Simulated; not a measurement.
# Amorphous C$_{192}$

It comes from a melt-quench run on a machine-learned potential (CHGNet), relaxed afterwards by DFT. The hot cell started wider than the set density and was brought back towards it in steps. It is the lowest in DFT energy of 4 quenches. It is a model cell: composition and starting density were chosen by hand, and all elements were melted together. The geometry includes D3(BJ) dispersion.

All values below come from PBE-D3(BJ), scalar-relativistic without spin-orbit coupling (plane waves to 420 eV, PAW). Geometry, pressure, stress and energy are those of the PBE run. Its sampling: a 2×2×2 Γ-centred mesh; Fermi-Dirac width 0.05 eV; no spin polarisation. The levels at the Fermi energy are partly filled. A closed spacing in one fast-quenched cell at PBE doesn't show the material to be a metal.

```yaml
number_of_atoms_in_the_cell: 192
Density (volume relaxed, with D3(BJ)): 2.28 g/cm³
volume_per_atom: 8.73 Å^3
Pressure on a 2×2×2 Γ-centred mesh: -0.02 GPa
Largest force and stress component on that mesh (the relaxation ran on one k-point at (1/4, 1/4, 1/4)): 0.11 eV/Å and 0.0 GPa
Energy relative to graphite (lowest mix at this level among the phases computed, not always the ambient ones): 61.5 kJ/mol of atoms
Gap on a 2×2×2 Γ-centred mesh (PBE): within the smearing (under twice its width)
```

Cut-offs for bonds: C-C 1.78 Å.

```yaml
Mean coordination of C: 3.08 (3 with 2, 170 with 3, 19 with 4)
Mean C-C bond: 1.459 Å (spread 0.065 Å, 296 counted)
Bond angle at C: mean 117.7°, spread 10.3°
```

Its density started from a set value of 3.10 g/cm³. Cooling (nominally 770 K/ps over its main leg) ran many orders faster than in experiment, which tends to leave more defects and strain. A cell of this size samples the disorder only roughly. Volume and shape were free in the relaxation.
